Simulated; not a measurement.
The parent structure is CdS in the wurtzite structure (space group P6_3mc, No. 186; a = 4.123 Å, c = 6.711 Å). Axes: x lies along a and z along c of the hexagonal cell.

Now apply this change: a pure shear with ε_xy = ε_yx = -0.0110, atoms relaxed at fixed cell.

Levels (PAW): PBEsol (420 eV, no SOC); r2SCAN (500 eV, without spin-orbit coupling); HSE06 (420 eV, no SOC).

One geometry, relaxed with PBEsol, under each level:

```tsv
level	band gap	lowest conduction level above the VBM at special points	electron mass	pressure
PBEsol	1.05 eV	Γ 1.05 eV; Z 2.72 eV; E 3.29 eV; C₂ 3.32 eV	0.11 mₑ along z, 0.12 mₑ across (at Γ)	-0.01 GPa
r2SCAN	1.66 eV	Γ 1.66 eV; Z 3.30 eV; E 3.82 eV; C₂ 3.85 eV	0.15 mₑ along z, 0.16 mₑ across (at Γ)	1.77 GPa
HSE06	2.22 eV	Γ 2.22 eV; Z 3.92 eV; E 4.46 eV	–	–
```

Single points use the geometry relaxed with PBEsol. Their cutoffs differ, which shifts pressures a little. The cells carry an imposed strain or load. Effective masses come from finite differences of ±0.01 Å⁻¹. Stability against distortions was not tested. Labels are those of the standard path for the cell's own space group.
